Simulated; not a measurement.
## MoSe2 at 1290 K

System: MoSe2 (2H layers), cell Mo32Se64, begun in the crystal structure [in the run: it stayed crystalline; mean temperature 1208 K (target 1290 K); density 6.76 g/cm³, volume +3 % from the start crystal's; under uneven stress (diagonal components 0.9 GPa apart)].

All values below come from PBE + D3(BJ), large-core Se (plane waves, PAW).

- number of atoms = 96
- time step = 3.0 fs; target pressure 0 GPa
- sampled time = 1.8 ps (NVE); in preparation the cell's angles were held
- plane-wave cutoff = 420 eV
- k-points = Γ only
- Fermi-Dirac width = 0.111 eV
- spin = not polarised; no spin-orbit coupling

| Item | Value |
|---|---|
| mean temperature | 1208 ± 1 K |
| mean pressure | -0.37 ± 0.06 GPa |
| volume per atom | 20.8 Å³ |
| density | 6.76 g/cm³ |
| first peak of g(Mo-Mo) | 3.31 Å, height 7.4 |
| first peak of g(Mo-Se) | 2.54 Å, height 8.2 |
| first minimum of g(Mo-Se) | near 3.3 Å (within a stretch where g is nil) |
| first peak of g(Se-Se) | 3.34 Å, height 3.7 |
| coordination of Mo (bonds up to Mo-Se 3.30 Å) | 6.00 (6-fold 100 %) |
| coordination of Se (bonds up to Mo-Se 3.30 Å) | 3.00 (3-fold 100 %) |
| Mo-Se-Mo angle | mean 81°, spread 5°, most frequent near 80° |
| Se-Mo-Se angle | mean 103°, spread 27°, most frequent near 82° |
| state | no diffusion is seen within 1.8 ps, and the crystal keeps its order |
| mean vibrational (phonon) frequency | 5.8 THz |
| list of vibrational (phonon) peaks (above a quarter of the tallest; of peaks within two resolution widths the taller alone) | 5.7, 8.1 THz (resolution 1.1 THz) |
| Kohn-Sham gap at the supercell's Γ point, along the run | mean 0.62 eV, spread 0.05, from 0.51 to 0.73 eV |

Preparation at the same level, by Langevin dynamics: warm 0.12 ps, from 2580 K down to 1290 K; settle 0.62 ps at 1290 K, volume free; hold 0.18 ps at 1290 K. A crystal that survives a few picoseconds in a small periodic cell needn't be the stable phase at this temperature. On the run's last frame a denser k-mesh moved the forces by 0.041 eV/Å rms, the static pressure by -0.31 GPa and the free energy by -15 meV/atom, which is about how far such values are converged. Warnings of the run: datasets by core, stress scf threshold loose, symmetry auto disabled.

Averages come from a short run of a small periodic cell.
